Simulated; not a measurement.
A run: InSe with a change (pressure 30 GPa); PBE-D3(BJ), PAW, 420 eV (scalar-relativistic without spin-orbit coupling), earlier PAW set.

Input:

Input:
```yaml
crystal:
  lattice:
    - [1.8490625824, 1.0675567797, 7.6585296739]
    - [-1.8490625824, 1.0675567797, 7.6585296739]
    - [0, -2.1351135594, 7.6585296739]
  atoms:
    - { symbol: In, position: [0.8867160387, 0.8867160387, 0.8867160387] }
    - { symbol: In, position: [1.0007765071, 1.0007765071, 1.0007765071] }
    - { symbol: Se, position: [0.3947373348, 0.3947373348, 0.3947373348] }
    - { symbol: Se, position: [0.1600701195, 0.1600701195, 0.1600701195] }
basis: { ecutwfc: 420, ecutrho_ratio: 4, xc_grid: 2, fft_grid_basis: typed }
kpoints: { mp_grid: { grid: [10, 10, 10] } }
hamiltonian:
  xc: pbe
  dispersion: d3bj
  pseudopotentials: { paw: { folder: ./paw }, kind: paw }
scf: { occupations: { method: fermi_dirac, width: 0.05 } }
relax: { f_tol: 0.01, max_steps: 60, cell: { stress_tol: 0.02, p_target: 30.0 } }
output: { forces: true, stress: true }
checkpoint: { write: state.ck, write_every: 1000 }
```

Output (explanatory and most iteration lines left out):

```
Relaxation: its limit of steps is 60 (relax.max_steps)
Pseudopotential: In, paw, valence charge 13
Pseudopotential: Se, paw, valence charge 16
Crystal: 4 atoms, lattice volume = 90.707 Å³
Basis set: ecut = 420 eV, 1783 PW (Γ), exchange–correlation on 108×108×108 points (8 copies of the dense FFT grid, shifted against one another)
Bands: 35, of which v1, the nominal top of the filled ones, is band 29 counted from 1 (28 counted from 0)
Symmetry: 6 space group operations
Space group: R3m (ITA 160), of the structure as read, at distance tolerance 4.5e-5 Å
k-points: 116 of 1000 (time reversal used)
Functional: x = pbe(κ = 0.804, μ = 0.2195149727645171), c = pbe(β = 0.06672455060314922)
SCF iter   1: F=—  HF=-22139.841880 eV  |F-HF|=—  |Δ(HF+E_count)|=         —  Δρ=6.25e-2  dr2=2.19e1  ethr=3.10e-3  ⟨swp⟩=6.8  Hψ=18192  notcnv=0
SCF iter   2: F=—  HF=-22137.761708 eV  |F-HF|=—  |Δ(HF+E_count)|=    2.08e0  Δρ=3.52e-2  dr2=8.35e0  ethr=3.10e-3  ⟨swp⟩=4.0  Hψ=8227  notcnv=0  defer=112
SCF 1 converged in 12 iterations: F = -22136.295030 eV  dr2 = 7.87e-8
relax step   1: F+E_penalty+E_count = -22136.29503046 eV  Δ(F+E_penalty+E_count) = +0.000e0 eV  max|allowed force component| = 4.084e-4 eV/Å  Δτ_max = 0.0000 Å  P = +14.994 GPa  Ω = 90.707 Å³  (12 SCF iters, dr2 threshold 1.00e-7 eV, accepted)
[... steps on the carried basis left out ...]
relax step   6: F+E_penalty+E_count = -22134.78671544 eV  Δ(F+E_penalty+E_count) = +1.652e-3 eV  max|allowed force component| = 4.826e-3 eV/Å  Δτ_max = 0.0000 Å  P = +30.005 GPa  Ω = 79.670 Å³  stress off target by 1.14e-2 GPa  SCF on the basis re-selected at this cell (its energy is not comparable with the rows above)  (9 SCF iters)
SCF converged after 9 iterations
Free energy (F): -22134.786715 eV
Internal energy: -22134.783941 eV  (E = F + TS)
E sigma→0 (E₀):  -22134.785328 eV
Entropy (-TS):   -0.002774 eV (-0.694 meV/atom)
Fermi energy:    13.187379 eV
  E_disp       = -1.800191  (pairwise vdW)
--- Forces (eV/Å), atoms counted from 1 ---
  atom   1  In     0.00000000     0.00000000     0.00042630
  atom   2  In     0.00000000    -0.00000000     0.00002064
  atom   3  Se     0.00000000     0.00000000     0.00437839
  atom   4  Se     0.00000000    -0.00000000    -0.00482558
--- Stress (GPa, compression-positive) ---
       30.001905      -0.000000      -0.000000
       -0.000000      30.001905       0.000000
       -0.000000       0.000000      30.011408
  P = ⅓ Tr σ = 30.0051 GPa (300.051 kbar)
--- Relaxed structure (5 steps of the walk, 5 accepted, 1 SCFs on fresh bases) ---
  cell:  # Å, volume = 79.6704 Å³
    - [1.742075760219892, 1.0057879091116766, 7.578310012070426]
    - [-1.742075760219892, 1.0057879091116766, 7.578310012070426]
    - [-1.9367560965971404e-17, -2.011575818223353, 7.578310012070426]
  atoms:
    - { symbol: In, position: [0.8879825937746311, 0.8879825937746311, 0.8879825937746311] }
    - { symbol: In, position: [0.9994482906493608, 0.9994482906493608, 0.9994482906493608] }
    - { symbol: Se, position: [0.3978621424542186, 0.3978621424542186, 0.3978621424542186] }
    - { symbol: Se, position: [0.15700697322178966, 0.15700697322178966, 0.15700697322178966] }
```

The mesh was chosen for an insulator and is coarse for the gapless case. Load acts through the strain it causes; cell and atoms are relaxed under it. Stability against distortions was not tested. Competing high-pressure phases were not computed. All final runs are without spin polarisation. The cell was made from InSe (space group R3m, No. 160; layered, stacked along the Cartesian z axis) by this change: pressure 30 GPa.
